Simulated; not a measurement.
The reference is ZrS2 in the CdI2 type structure (space group P-3m1, No. 164; a = 3.6743 Å, c = 5.8603 Å; layered, stacked along the Cartesian z axis). Axes: x lies along a and z along c of the hexagonal cell.

Computed with an electronic-structure code, r2SCAN+rVV10, PAW, cutoff 500 eV, no SOC.

Base values:

```
Item                            Result
-----------------------------  -------
Shortest interatomic distance  2.565 Å
```

The change: uniaxial strain ε_xx = −4.22 %, all other strain components held at zero, atoms relaxed at fixed cell.

### Question
How does this affect the largest internal atomic displacement?

### Answer
The largest internal atomic displacement amounts to 0.040 Å.

### Question
What happens to the stress?

### Answer
The stress (xx, yy, zz, yz, xz, xy; compression positive) is (6.82, 1.28, 0.41, -0.13, 0.00, 0.00) GPa.

### Question
Estimate the effect on the shortest interatomic distance.

### Answer
The shortest interatomic distance falls by 0.0265 Å, from 2.565 Å to 2.539 Å.

Whether these cells are dynamically stable was not tested.
